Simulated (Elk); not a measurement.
## Short convergence ladders for Zn (P-3m1, 2 atoms in the cell)

```
CELL_PARAMETERS angstrom
      1.33665    -2.31515     0.00000
      1.33665     2.31515     0.00000
      0.00000     0.00000     4.97475
ATOMIC_POSITIONS crystal
  Zn 0.33333 0.66667 0.26005
  Zn 0.66667 0.33333 0.75000
```

Base method: PBE, all-electron FP-LAPW, Elk's shipped species files, APW+lo basis with extra local orbitals in Elk 10.2.4.

Base settings: xctype = 20; rgkmax = 7.5; swidth = 0.00367493 Ha; ngridk = 5 5 3; tforce = true; gmaxvr = 18 1/bohr; lmaxapw = 10; lmaxo = 8; nxlo = 2; lorbcnd = true.

**The basis cutoff**

The second cell is the first with its lattice scaled by 0.98.

The mesh stays at the base's, so the ladder's end is converged at best in this setting alone.

Only quantities that move along the ladder and can be compared are tabulated.

| rgkmax | free energy less the last step's (meV/atom) | energy of the compressed cell less the first (meV/atom) |
|---|---|---|
| 4.44 | 3762.86 | -68.12 |
| 5.03 | 2045.31 | -65.55 |
| 5.56 | 1173.62 | -58.70 |
| 6.27 | 488.71 | -14.02 |
| 7.12 | 151.25 | 8.05 |
| 7.5 | 88.07 | 6.43 |
| 8.22 | 28.84 | 11.45 |
| 9.92 | 0.00 | 13.57 |

Coarsest rgkmax that holds the energy of the compressed cell less the first within 1 meV/atom: not settled: the last two steps still differ by 2.1 meV/atom, over half the tolerance, so the ladder does not show it.

Coarsest rgkmax that holds the free energy within 5 meV/atom: not settled: the last two steps still differ by 29 meV/atom, over half the tolerance, so the ladder does not show it.

**The setting lmaxapw**

Moved along: lmaxo.

The mesh stays at the base's, so the ladder's end is converged at best in this setting alone.

Only quantities that move along the ladder and can be compared are tabulated.

```tsv
lmaxapw	free energy less the last step's (meV/atom)
6	-26.63
7	-10.67
9	-0.67
10	-0.10
12	-0.01
14	0.00
```

Coarsest lmaxapw that holds the free energy within 5 meV/atom of the last step, with all finer ones: 9; the step before is off by 11 meV/atom.

On the base run: the starting cell has typed, rounded lattice constants, without a prior relaxation at this level. Its lattice was rescaled by up to half a per cent. One atom was moved a little off its site on purpose. Values depend on the basis (sphere radii, cutoffs, local orbitals), which need not be converged. Without a gap this mesh is coarse (it stands for a supercell whose shortest vector is 13 Å).
